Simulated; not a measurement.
A structure of (Zn,Cd)S alloy cell Cd7ZnS8 (wurtzite start) off equilibrium:

```xyz
16
Lattice="8.3300 0.0000 0.0000 0.0000 7.2132 0.0000 0.0000 0.0000 6.7912" Properties=species:S:1:pos:R:3 pbc="T T T"
Zn     0.0000     2.4047     0.0037
Cd     4.1650     2.3851    -0.0066
Cd     2.0476     6.0201    -0.0035
Cd     6.2824     6.0201    -0.0035
Cd     2.0476     1.2224     3.4091
Cd     6.2824     1.2224     3.4091
Cd     4.1650     4.8094     3.4010
Cd     0.0000     4.7686     3.4090
S      0.0000     2.4050     2.3885
S      4.1650     2.3965     2.5575
S      2.0748     6.0154     2.5577
S      6.2552     6.0154     2.5578
S      1.9589     1.2679     5.9867
S      6.3711     1.2679     5.9867
S      4.1650     4.8225     5.9540
S      0.0000     4.6620     5.9850
```

All values below come from PBE (plane waves to 420 eV, PAW). Scalar-relativistic, without spin–orbit coupling. Its k-point mesh 3×4×4, Fermi–Dirac width 0.01 eV.

Question: What forces act on the atoms (eV/Å, in the order given), and what is the pressure?

Answer: 
```
atom      Fx      Fy      Fz
----  ------  ------  ------
Zn1    0.000   0.019  -0.020
Cd2    0.000   0.017  -0.033
Cd3   -0.032  -0.017  -0.043
Cd4    0.032  -0.017  -0.043
Cd5   -0.031   0.009  -0.045
Cd6    0.031   0.009  -0.045
Cd7    0.000   0.015  -0.057
Cd8    0.000  -0.029  -0.036
S9     0.000  -0.005   0.004
S10    0.000  -0.049   0.075
S11   -0.032   0.022   0.079
S12    0.032   0.022   0.079
S13   -0.010  -0.001   0.016
S14    0.010  -0.001   0.016
S15    0.000   0.065   0.061
S16    0.000  -0.058  -0.009
```

Pressure: -0.59 GPa.
